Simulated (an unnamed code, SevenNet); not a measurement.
For A15 Nb₃Sn (cubic form, which distorts at low temperature), the machine-learned potential SevenNet-l3i5 (trained on PBE and PBE+U data) gives:

| Property | Value |
|---|---|
| lattice constant a | 5.333 Å |
| elastic constant C11 | 262 GPa |
| elastic constant C44 | 42.7 GPa |
| Voigt–Reuss–Hill shear modulus | 51.8 GPa |
| formation enthalpy | -0.181 eV/atom |

### Question
What does r²SCAN (PAW; the unnamed code) give for the same quantities?

### Answer

- lattice constant a: 5.304 Å (shrinks by 0.5 %)
- elastic constant C11: 255 GPa (falls by 2.7 %)
- elastic constant C44: 29.0 GPa (falls by 32 %)
- Voigt–Reuss–Hill shear modulus: 40.0 GPa (falls by 23 %)
- formation enthalpy: -0.260 eV/atom (moves by -0.079 eV/atom)

For comparison: lattice constant a 5.289 Å (measured, temperature not stated, not corrected to a static lattice; as tabulated in Priinits et al. (2024), arXiv:2406.00817); elastic constant C44 39.6 GPa (measured, 300 K, not corrected to a static lattice; as tabulated in Lu and Klein (1997), arXiv:cond-mat/9704251); formation enthalpy -0.158 ± 0.02 eV/atom (measured, 298 K, copied from a table, unchecked, not corrected to a static lattice; as tabulated in Wang et al. (2021), doi:10.1038/s41598-021-94550-5).

Changes are worked out from the printed values.

Unless a cell is named, each level is at its own relaxed cell (SevenNet-l3i5 18.96, r²SCAN 18.66 Å³/atom).

Levels without +SOC leave out spin–orbit coupling, which shifts energies and cells of such heavy elements.

Caveats: symmetry holds this phase in the static calculation, where it need not be a minimum (r²SCAN). The unnamed code's density-functional and Hartree–Fock values are scalar-relativistic unless marked +SOC, with PAW data made under PBE.
